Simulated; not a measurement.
## Al2Au, response to strain

The parent structure is Al2Au (space group Fm-3m, No. 225; relaxed with 0.1 eV smearing).

```xyz
3
Lattice="0.0000 3.0305 3.0305 3.0305 0.0000 3.0305 3.0305 3.0305 0.0000" Properties=species:S:1:pos:R:3 pbc="T T T"
Al     1.5153     1.5153     1.5153
Al     4.5458     4.5458     4.5458
Au     0.0000     0.0000     0.0000
```

Cartesian axes are those of the cell as printed.

Strains are applied to the cell and any free atomic positions relax; under biaxial strain the out-of-plane vector relaxes too.

All numbers come from PBE (PAW; 420 eV plane waves; no spin-orbit coupling).

Candidates:
(a) biaxial strain −2.08 %, plane normal [111], relaxed out of plane
(b) biaxial strain +1.67 %, plane normal [111], relaxed out of plane
(c) biaxial strain +2.50 %, plane normal [111], relaxed out of plane

### Question
Order them by out-of-plane strain, lowest first.

### Answer
(c) biaxial strain +2.50 %, plane normal [111], relaxed out of plane (-1.89 %), (b) biaxial strain +1.67 %, plane normal [111], relaxed out of plane (-1.31 %), (a) biaxial strain −2.08 %, plane normal [111], relaxed out of plane (+1.90 %)

No phonon test of stability was made.
